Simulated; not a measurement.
System: GaAsO4 (P3₁21, No. 152). Method: revPBE (PAW).

Run with plane-wave cutoff 520 eV, scalar-relativistic PAW data made under PBE.

Computed at the level's own relaxed cell.

Task: Estimate the volume per atom, bulk modulus B0 and pressure derivative B′ of the bulk modulus that the calculation returns.

Result: 
- volume per atom = 15.30 Å³/atom
- bulk modulus B0 = 33.0 GPa
- pressure derivative B′ of the bulk modulus = 2.5

Note: the cell is over a tenth larger than the published one: the level's own overestimate first of all, though another phase or state, or a fault of the published cell, is possible; the relaxation could not lower the start's symmetry, so the cell can be a saddle point above a distorted one; the bulk modulus comes from volumes at which shape and atoms were relaxed.

Computed values are for the static lattice.

The program is a first-principles code.
